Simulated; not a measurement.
**Cl on the 1x1 (001) surface of C54 TiSi2 (cut with top plane 2 Si + Ti), one in a 1x1 cell, started at the site 'top Si'**

Host crystal: C54 TiSi2, a metal or without a clear band gap (PBE).

These are PBE (plane waves to 420 eV, PAW) values and carry that method's errors.

Model: 13-atom slab, 6.4 Å thick at the start under the adsorbate (thin: gaps and levels are the slab's own), 8x8x1 mesh, Fermi-Dirac 0.1 eV, dipole correction, 6 atoms held, the rest relaxed; no symmetry held; no spin, no spin-orbit, no U, no dispersion correction. At the end it is bonded to Ti. In PBE it is, or lies within 0.03 eV of, the lowest of the starts that converged.

* **adsorption energy against ½ Cl2(g)**: -2.55 eV
* **work function of the top face**: 5.76 eV
* **change of the work function**: 2.05 eV
* **change of the step from the bottom to the top vacuum level, against the clean slab**: 2.07 eV
* **energy released by relaxation**: 0.89 eV
* **height of the binding atom over the mean of the host atoms within 0.3 Å of the top one**: 4.511 bohr
* **nearest host atoms of the binding atom**: Ti at 2.24 Å, Si at 3.60 Å, Si at 3.60 Å
* **largest move of a host atom**: 0.19 Å
* **caution**: the clean host was not checked against rearrangement in a larger or rattled cell
* **note**: in the relaxation the adsorbate left its starting site by 2.7 Å
* **cost**: about 11 core-minutes (a rough figure)

A negative adsorption energy means that the adsorbate is more stable on the surface than in its reference.
